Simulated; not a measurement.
monoclinic ZrO2: the defect B interstitial

Computed with PBE, PAW (plane waves to 420 eV). The supercell holds 96 host sites (2×2×2 repeats of the unit cell), with a 2×2×2 shifted k-point sampling for the final energies. Site at the start: void with 2O nearest, no. 2. Charged cells carry a point-charge image correction with potential alignment at far atoms. Dielectric constants: PBE linear response of the host. A cell of this size leaves errors of a few tenths of an eV.  Spin–orbit coupling is left out. Each state is the lowest found from its start.

Formation energies E_f are given with the Fermi level at the valence-band maximum. Chemical conditions: O-rich (Δμ(B) = -5.92 eV, bounded by B2O3 (P3_121); only phases computed here count, gases as isolated molecules at 0 K); Zr-rich (Δμ(B) = -1.53 eV, bounded by ZrB2 (P6/mmm); only phases computed here count, gases as isolated molecules at 0 K). Reference phases: B: alpha boron.

The name describes the start; the neighbours show where the added atom ended.

```
charge         moment (μB)  point group  largest move off a lattice site (Å)                neighbours of the added atom at the end (Å)  image correction with alignment (eV)  E_f, O-rich (eV)  E_f, Zr-rich (eV)
------  ------------------  -----------  -----------------------------------  ---------------------------------------------------------  ------------------------------------  ----------------  -----------------
+3      not spin-polarised           C1                                 0.74           O 1.38, O 1.38, O 1.39, Zr 2.47, O 2.67, Zr 2.70                                  0.93              0.52              -3.87
+2                     1.0           C1                                 0.68          O 1.43, O 1.44, O 1.44, Zr 2.49, Zr 2.61, Zr 2.68                                  0.49              3.73              -0.66
+1      not spin-polarised           C1                                 0.68  O 1.49, O 1.49, O 1.53, Zr 2.42, Zr 2.56, Zr 2.56, O 2.76                                  0.18              6.51               2.12
0*                     1.0           C1                                 0.71  O 1.48, O 1.49, O 1.52, Zr 2.40, Zr 2.56, Zr 2.57, O 2.76                                     –                 –                  –
```

* At this level the carrier isn't localised at the defect: at charge 0 electrons occupy the conduction band. Such a state is shallow or no state of the defect, and this cell gives it no level.

Point groups are those of the whole cell at tolerances of 0.03 and 0.1 Å ("near" where only the looser one holds); none is given for unsettled states.

Transition levels above the valence-band maximum: ε(+3/+2) = 3.21 eV; ε(+2/+1) = 2.78 eV. On the lower envelope of the bound states, inside the gap: (+3/+1) at 3.00 eV; the others aren't thermodynamic.

Flagged in the runs: a host whose relaxation on this sampling wasn't shown to rest, a strain field that reaches the edge of the cell.
